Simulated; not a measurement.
Consider the following.

```xyz
2
Lattice="0.0000 3.5322 3.5852 3.5322 0.0000 3.5852 3.5322 3.5322 0.0000" Properties=species:S:1:pos:R:3 pbc="T T T"
Ba     0.0000     0.0000     0.0000
Te     3.5322     3.5322     3.5852
```

No spin polarisation.

Calculations: PBE (plane waves to 420 eV, PAW, without spin-orbit coupling). k-mesh 8×8×8 (Γ-centred); smearing 0.05 eV (Fermi–Dirac).

Question: Predict the valence-band top at Γ, electron mass, band gap and smallest direct gap.

Answer: 
* **Valence-band top at Γ (three highest levels, from the VBM)**: 0.00, 0.00, -0.03 eV
* **Electron mass**: 1.3 mₑ along k, 0.29 mₑ across (at X)
* **Band gap**: 1.67 eV
* **Smallest direct gap**: 2.01 eV

Spin-orbit coupling, missing from the scalar runs, can matter with Te. The cells carry an imposed strain or load. Effective masses come from finite differences of ±0.01 Å⁻¹. Along k means along the line from Γ to the band edge. No phonon test of stability was made. The cell was made from BaTe in the rock salt structure (space group Fm-3m, No. 225) by this change: uniaxial strain ε_zz = +1.50 %.

The program is a quantum-chemistry and plane-wave code.
